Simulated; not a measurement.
Results of PBEsol (plane waves, PAW) for Al₂Cu (Fm-3m, No. 225; start mp-985806; another space group than a measured phase of this formula).

Input:

Input:
```yaml
crystal:
  lattice:
    - [-2.038146773, 2.038146773, 2.8822753429]
    - [2.038146773, -2.038146773, 2.8822753429]
    - [2.038146773, 2.038146773, -2.8822753429]
  atoms:
    - { symbol: Al, position: [0.75, 0.25, 0.5] }
    - { symbol: Al, position: [0.25, 0.75, 0.5] }
    - { symbol: Cu, position: [0.5, 0.5, 0.0] }
basis:
  ecutwfc: 520
  ecutrho_ratio: 4
  xc_grid: 2
kpoints:
  mp_grid: { grid: [20, 20, 20] }
hamiltonian:
  xc: pbesol
  dispersion: none
  pseudopotentials: { kind: paw }
scf:
  occupations: { method: fermi_dirac, width: 0.05 }
output:
  forces: true
  stress: true
  eigenvalues: true
relax:
  f_tol: 0.004
  escape_saddle: false
  max_steps: 80
```

Excerpt of the program's output:

```
WARN 32 symmetry operations that the atoms keep within the bar at which the run's group was sought (crystal.symmetry.tolerance 1.0e-5, or twice it) were not …
WARN output.stress: scf.convergence.dr2_threshold = 1e-7 eV (the SCF's general default) is looser than the 3e-10 eV advised for a printed stress (1e-10 eV for …
Relaxation: its limit of steps is 80 (relax.max_steps)
Crystal: 3 atoms, lattice volume = 47.892 Å³
Basis set: ecut = 520 eV, 1243 PW (Γ), exchange–correlation on 64×64×64 points (8 copies of the dense FFT grid, shifted against one another)
Bands: 17, of which v1, the nominal top of the filled ones, is band 13 counted from 1 (12 counted from 0)
Symmetry: 16 space group operations
Space group: I4/mmm (ITA 139), of the structure as read, at distance tolerance 3.6e-5 Å
k-points: 641 of 8000
Functional: x = pbesol(κ = 0.804, μ = 0.12345679012345678), c = pbesol(β = 0.046)
SCF iter   1: F=—  HF=-7638.418187 eV  |F-HF|=—  |Δ(HF+E_count)|=         —  Δρ=7.90e-3  dr2=1.64e-2
SCF iter   2: F=—  HF=-7638.415006 eV  |F-HF|=—  |Δ(HF+E_count)|=   3.18e-3  Δρ=1.28e-3  dr2=8.81e-4
  ...
SCF iter   6: F=—  HF=-7638.415042 eV  |F-HF|=—  |Δ(HF+E_count)|=   3.91e-8  Δρ=3.24e-5  dr2=5.61e-7
SCF iter   7: F=-7638.415042 eV  HF=-7638.415042 eV  |F-HF|=1.73e-8  |Δ(HF+E_count)|=   1.31e-7  Δρ=2.96e-6  dr2=4.24e-9
SCF 1 converged in 7 iterations: F = -7638.415042 eV  dr2 = 4.24e-9
relax step   1: F+E_penalty+E_count = -7638.41504208 eV  Δ(F+E_penalty+E_count) = +0.000e0 eV  max|allowed force component| = 1.735e-17 eV/Å  Δτ_max = 0.0000 Å  (7 SCF iters, accepted)
SCF converged after 7 iterations
Free energy (F): -7638.415042 eV
Internal energy: -7638.407757 eV  (E = F + TS)
E sigma→0 (E₀):  -7638.411399 eV
Fermi energy:    9.108640 eV
--- Forces (eV/Å), atoms counted from 1 ---
  atom   1  Al    -0.00000000    -0.00000000     0.00000000
  atom   2  Al     0.00000000    -0.00000000     0.00000000
  atom   3  Cu    -0.00000000    -0.00000000     0.00000000
--- Stress (GPa, compression-positive) ---
       -1.987890      -0.000000      -0.000000
       -0.000000      -1.987890       0.000000
       -0.000000       0.000000      -1.984556
  P = ⅓ Tr σ = -1.9868 GPa (-19.868 kbar)
```

The cell is one volume of an energy–volume scan, off the minimum. Its lattice as typed misses the cubic shape of Fm-3m very slightly, so the run found the tetragonal subgroup I4/mmm, and the stress is not quite isotropic.

The PAW data were made under PBE.

Note: the run has no spin polarisation, so it can have missed a magnetic state. Note: the relaxation could not lower the start's symmetry, so the cell can be a saddle point above a distorted one.

The result took very roughly 23 core-seconds.

A start named mp-… is a Materials Project structure, which can be a computed phase never made.
